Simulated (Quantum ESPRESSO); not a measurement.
## A self-consistent single point of Rb₃Zn (I4/mmm, 4 atoms in the cell) with Quantum ESPRESSO

Method of the run: LDA (PZ), GBRV 1.5 ultrasoft (LDA) pseudopotentials (plane waves; Quantum ESPRESSO).

Input as run:

```fortran
&control
 calculation = 'scf',
 prefix = 'pwscf',
 outdir = './work',
 pseudo_dir = './',
 tprnfor = .true.,
 tstress = .true.,
/
&system
 ibrav = 0,
 nat = 4,
 ntyp = 2,
 ecutwfc = 50,
 ecutrho = 250,
 occupations = 'smearing',
 smearing = 'gaussian',
 degauss = 0.019992,
/
&electrons
 conv_thr = 1.0d-9,
 mixing_beta = 0.7,
/
ATOMIC_SPECIES
Rb    85.4678  rb_lda_v1.uspp.F.UPF
Zn    65.3800  zn_lda_v1.uspp.F.UPF
CELL_PARAMETERS angstrom
  -3.139690000     3.139690000     6.317535000
   3.139690000    -3.139690000     6.317535000
   3.139690000     3.139690000    -6.317535000
ATOMIC_POSITIONS crystal
Rb    0.750000000    0.250000000    0.500000000
Rb    0.250000000    0.750000000    0.500000000
Rb    0.500000000    0.500000000    0.000000000
Zn    0.000000000    0.000000000    0.000000000
K_POINTS automatic
5 5 5  0 0 0
```

The program printed (abridged):

```
     Message from routine setup:
     using ibrav=0 with symmetry is DISCOURAGED, use correct ibrav instead
     G-vector sticks info
     --------------------
     sticks:   dense  smooth     PW     G-vecs:    dense   smooth      PW
     Sum        3987    3177    905               112145    80225   12065

     bravais-lattice index     =            0
     lattice parameter (alat)  =      14.5921  a.u.
     unit-cell volume          =    1681.0390 (a.u.)^3
     number of atoms/cell      =            4
     number of atomic types    =            2
     number of electrons       =        47.00
     number of Kohn-Sham states=           29
     kinetic-energy cutoff     =      50.0000  Ry
     charge density cutoff     =     250.0000  Ry
     scf convergence threshold =      1.0E-09
     mixing beta               =       0.7000
     number of iterations used =            8  plain     mixing
     Exchange-correlation= SLA  PZ   NOGX NOGC
                           (   1   1   0   0   0   0   0)

     crystal axes: (cart. coord. in units of alat)
               a(1) = (  -0.406600   0.406600   0.818140 )
               a(2) = (   0.406600  -0.406600   0.818140 )
               a(3) = (   0.406600   0.406600  -0.818140 )

     reciprocal axes: (cart. coord. in units 2 pi/alat)
               b(1) = (  0.000000  1.229711  0.611142 )
               b(2) = (  1.229711  0.000000  0.611142 )
               b(3) = (  1.229711  1.229711  0.000000 )

     ./rb_lda_v1.uspp.F.UPF
     Pseudo is Ultrasoft + core correction, Zval =  9.0
     Using radial grid of  881 points,  6 beta functions with:
     Q(r) pseudized with  8 coefficients,  rinner =    1.900   1.900   1.900
                                                       1.900   1.900

     ./zn_lda_v1.uspp.F.UPF
     Pseudo is Ultrasoft, Zval = 20.0
     Using radial grid of  943 points,  6 beta functions with:
     Q(r) pseudized with  8 coefficients,  rinner =    1.100   1.100   1.100
                                                       1.100   1.100

     atomic species   valence    mass     pseudopotential
     Rb                9.00    85.46780     Rb( 1.00)
     Zn               20.00    65.38000     Zn( 1.00)

     16 Sym. Ops., with inversion, found

   Cartesian axes

     site n.     atom                  positions (alat units)
         1        Rb     tau(   1) = (   0.0000000   0.4065996   0.4090702  )
         2        Rb     tau(   2) = (   0.4065996   0.0000000   0.4090702  )
         3        Rb     tau(   3) = (   0.0000000   0.0000000   0.8181403  )
         4        Zn     tau(   4) = (   0.0000000   0.0000000   0.0000000  )

     number of k points=    18  Gaussian smearing, width (Ry)=  0.0200
                       cart. coord. in units 2pi/alat
        k(    1) = (   0.0000000   0.0000000   0.0000000), wk =   0.0160000
        k(    2) = (   0.2459422   0.2459422   0.0000000), wk =   0.0640000
        k(    3) = (   0.4918844   0.4918844   0.0000000), wk =   0.0640000
   [... 15 lines left out ...]

     Dense  grid:   112145 G-vectors     FFT dimensions: (  75,  75,  75)

     Smooth grid:    80225 G-vectors     FFT dimensions: (  72,  72,  72)

     Initial potential from superposition of free atoms

     starting charge      45.4868, renormalised to      47.0000

     negative rho (up, down):  1.987E-01 0.000E+00

     Self-consistent Calculation

     iteration #  1     ecut=    50.00 Ry     beta= 0.70
     Davidson diagonalization with overlap
     ethr =  1.00E-02,  avg # of iterations =  3.4

     negative rho (up, down):  1.915E-01 0.000E+00

     total energy              =    -538.84792711 Ry
     estimated scf accuracy    <      98.79278332 Ry

     iteration #  2     ecut=    50.00 Ry     beta= 0.70
     Davidson diagonalization with overlap
     ethr =  1.00E-02,  avg # of iterations =  6.5

     negative rho (up, down):  1.578E-01 0.000E+00

     total energy              =    -588.01664413 Ry
     estimated scf accuracy    <     370.99330421 Ry

     iteration #  3     ecut=    50.00 Ry     beta= 0.70
     Davidson diagonalization with overlap
     ethr =  1.00E-02,  avg # of iterations =  7.7

     negative rho (up, down):  1.829E-01 0.000E+00

     total energy              =    -625.99982586 Ry
     estimated scf accuracy    <      33.47109455 Ry

   [... 16 blocks of this kind left out ...]

     iteration # 20     ecut=    50.00 Ry     beta= 0.70
     Davidson diagonalization with overlap
     ethr =  9.08E-12,  avg # of iterations =  3.1

     negative rho (up, down):  1.920E-01 0.000E+00

     total energy              =    -620.95556769 Ry
     estimated scf accuracy    <          9.1E-09 Ry

     iteration # 21     ecut=    50.00 Ry     beta= 0.70
     Davidson diagonalization with overlap
     ethr =  9.08E-12,  avg # of iterations =  3.0

     negative rho (up, down):  1.920E-01 0.000E+00

     End of self-consistent calculation

          k = 0.0000 0.0000 0.0000 (  9983 PWs)   bands (ev):

  -122.4081 -77.0354 -77.0354 -77.0339 -25.7931 -25.7689 -25.7595 -10.0049
    -9.9494  -9.9494  -9.8837  -9.8837  -9.8325  -9.7824  -9.7755  -9.7755
    -4.1857  -4.1844  -4.1833  -4.1833  -4.1820  -0.8728   2.3932   3.5303
     3.9376   3.9376   4.5106   4.6698   5.0610

          k = 0.2459 0.2459 0.0000 ( 10045 PWs)   bands (ev):

  -122.4081 -77.0355 -77.0355 -77.0339 -25.7910 -25.7684 -25.7621 -10.0192
    -9.9282  -9.9157  -9.8946  -9.8910  -9.8307  -9.8097  -9.7908  -9.7686
    -4.1855  -4.1837  -4.1836  -4.1833  -4.1814  -0.6839   2.1998   3.5052
     3.6479   3.7881   4.4680   4.7220   4.9898

   [... 16 blocks of this kind left out ...]

     the Fermi energy is     2.9994 ev

!    total energy              =    -620.95556769 Ry
     estimated scf accuracy    <          1.5E-10 Ry
     smearing contrib. (-TS)   =      -0.00744606 Ry
     internal energy E=F+TS    =    -620.94812163 Ry

     The total energy is F=E-TS. E is the sum of the following terms:
     one-electron contribution =    -626.70005832 Ry
     hartree contribution      =     316.37305993 Ry
     xc contribution           =     -80.17319954 Ry
     ewald contribution        =    -230.44792371 Ry

     convergence has been achieved in  21 iterations

     negative rho (up, down):  1.920E-01 0.000E+00

     Forces acting on atoms (cartesian axes, Ry/au):

     atom    1 type  1   force =    -0.00000000   -0.00000000    0.00000000
   [... zero for the other atoms too ...]

     Total force =     0.000000     Total SCF correction =     0.000000

     negative rho (up, down):  1.920E-01 0.000E+00
          total   stress  (Ry/bohr**3)                   (kbar)     P=       -7.59
  -0.00005027   0.00000000   0.00000000           -7.40        0.00        0.00
   0.00000000  -0.00005027   0.00000000            0.00       -7.40        0.00
   0.00000000   0.00000000  -0.00005420            0.00        0.00       -7.97

   JOB DONE.
```

The run converged in 21 iterations.

The starting cell comes from a database of computed structures (which also holds hypothetical and non-ambient phases and stackings), without a prior relaxation at this level.

Cost on one core of a shared machine: roughly 6 min.
